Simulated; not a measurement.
Base system: BiOF (space group P4/nmm, No. 129; a = 3.737 Å, c = 6.163 Å).

Levels (PAW): PBEsol (420 eV, no spin-orbit coupling); HSE06 (420 eV, no SOC).

Its gap is 3.17 eV with PBEsol and 4.53 eV with HSE06.

Now apply this change: hydrostatic tension (pressure −2 GPa).

With PBEsol the gap becomes 3.11 eV.

### Question
If the HSE06 correction stayed the same, what would the HSE06 gap be, and what does the HSE06 run give?

### Answer
A rigid correction of +1.36 eV gives 4.47 eV. The HSE06 run gives 4.47 eV, so the two effects roughly add.

Single points use the geometry relaxed with PBEsol. HSE06 was sampled on its mesh, a few special points and the semilocal edge points, so its gap is an upper bound. Spin-orbit coupling, missing from the scalar runs, can matter with Bi. Load acts through the strain it causes; cell and atoms are relaxed under it. Whether these cells are dynamically stable was not tested.
